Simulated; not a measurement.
GeH3 on the (100) surface of germanium (p(2x2) alternately buckled dimers; a constructed slab, bottom: dihydride, held), one in a cell of 66 Å², started at the site 'top Ge #2'

The numbers are results of PBE (plane waves to 420 eV, PAW), not measurements.

Slab: 44 atoms, 11.3 Å thick at the start with caps and adatoms under the adsorbate (thin: gaps and levels are the slab's own); k 3x3x1, smearing 0.01 eV, dipole-corrected; 24 atoms held, the rest relaxed; symmetry of the start imposed; spin-polarised, ending with about 0.3 μB a cell, a value that depends on the mesh; orders that need a larger cell were not tried, no spin-orbit, no U, no dispersion correction. The slab shows no gap over 0.04 eV on its mesh. At the end it is bonded to Ge. In PBE it is, or lies within 0.03 eV of, the lowest of the starts that converged.

```yaml
adsorption energy against GeH4(g) − ½ H2(g): -48 kJ/mol
work_function_of_the_top_face: 4.98 eV
change_of_the_work_function: 0.44 eV
change_of_the_step_from_the_bottom_to_the_top_vacuum_level_against_the_clean_slab: 0.39 eV
energy_released_by_relaxation: 0.78 eV
height of the binding atom over the mean of the host atoms within 0.3 Å of the top one: 3.550 bohr
nearest_host_atoms_of_the_binding_atom: Ge at 2.46 Å, Ge at 4.08 Å, Ge at 4.08 Å
largest_move_of_a_host_atom: 0.55 Å
caution: the clean host was not checked against rearrangement in a larger or rattled cell
note: in the relaxation the adsorbate left its starting site by 1.3 Å
cost: roughly 80 core-minutes
```

A negative adsorption energy means that the adsorbate is more stable on the surface than in its reference.
